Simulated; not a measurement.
Starting structure for Au on the 1x1 (111) surface of fcc Cu, one in a 2x2 cell, started at the site 'hollow Cu-Cu-Cu over Cu at depth 2.1 Å'.

```yaml
crystal:
  lattice:
    - [5.13360, 0.00000, 0.00000]
    - [-2.56680, 4.44582, 0.00000]
    - [0.00000, 0.00000, 25.50000]
  atoms:
    - { symbol: Cu, position: [0.16667, 0.33333, 0.37817] }
    - { symbol: Cu, position: [0.16667, 0.83333, 0.37817] }
    - { symbol: Cu, position: [0.66667, 0.33333, 0.37817] }
    - { symbol: Cu, position: [0.66667, 0.83333, 0.37817] }
    - { symbol: Cu, position: [0.33333, 0.16667, 0.45940] }
    - { symbol: Cu, position: [0.33333, 0.66667, 0.45940] }
    - { symbol: Cu, position: [0.83333, 0.16667, 0.45940] }
    - { symbol: Cu, position: [0.83333, 0.66667, 0.45940] }
    - { symbol: Cu, position: [0.00000, 0.00000, 0.54060] }
    - { symbol: Cu, position: [0.00000, 0.50000, 0.54060] }
    - { symbol: Cu, position: [0.50000, 0.00000, 0.54060] }
    - { symbol: Cu, position: [0.50000, 0.50000, 0.54060] }
    - { symbol: Cu, position: [0.16667, 0.33333, 0.62183] }
    - { symbol: Cu, position: [0.16667, 0.83333, 0.62183] }
    - { symbol: Cu, position: [0.66667, 0.33333, 0.62183] }
    - { symbol: Cu, position: [0.66667, 0.83333, 0.62183] }
    - { symbol: Au, position: [0.00000, 0.00000, 0.71281] }
```

These are PBE (plane waves to 420 eV, PAW) values and carry that method's errors.

Slab: 17 atoms, 6.2 Å thick at the start under the adsorbate (thin: gaps and levels are the slab's own); k 6x6x1, smearing 0.1 eV, dipole-corrected; 8 atoms held, the rest relaxed; start symmetry kept, larger cells not searched; no spin, no spin-orbit, no U, no dispersion correction. Held atoms (counted from 1): 1, 2, 3, 4, 5, 6, 7, 8.

Task: Which atoms move most when this structure relaxes, how far, and what energy is gained?

Result: the energy falls by 0.22 eV. At the end it is bonded to 3 Cu. In PBE it is, or lies within 0.03 eV of, the lowest of the starts that converged. Moves over a fifth of the largest (Å, atoms counted from 1):

```csv
atom,Δx,Δy,Δz
Au17,0.00,0.00,-0.26
Cu15,0.00,0.00,0.05
```

Path of the relaxation:

| step | E − E_final (eV) | largest force component (eV/Å) |
|---|---|---|
| 1 | 0.216 | 1.421 |
| 2 | 0.015 | 0.326 |
| 3 | 0.004 | 0.122 |
| 4 | 0.001 | 0.043 |
| 5 | 0.000 | 0.007 |
